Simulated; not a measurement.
Na2S, response to strain

The parent structure is Na2S in the anti-fluorite structure (space group Fm-3m, No. 225; a = 6.568 Å). Axes: x, y, z lie along the cube axes.

Strains are applied to the cell and any free atomic positions relax; under biaxial strain the out-of-plane vector relaxes too.

All numbers come from PBE (PAW; 420 eV plane waves; no spin-orbit coupling).

| biaxial strain, plane normal [001], relaxed out of plane (%) | out-of-plane strain (%) |
|---|---|
| 0 | 0.00 |
| 0.5 | -0.27 |
| 1 | -0.53 |
| 1.5 | ? |
| 2 | -1.08 |
| 2.5 | -1.34 |
| 3 | -1.58 |

Task: Fit ε⊥ = −νε + γε² (strains in %) to the rows shown and predict the withheld row.

Result: Least squares on the printed values gives ν = 0.55 (the biaxial Poisson response) and γ = 0.006 (largest residual 0.01 %); this predicts -0.81 %, and the run gives -0.82 %, in agreement.

Stability against distortions was not tested.
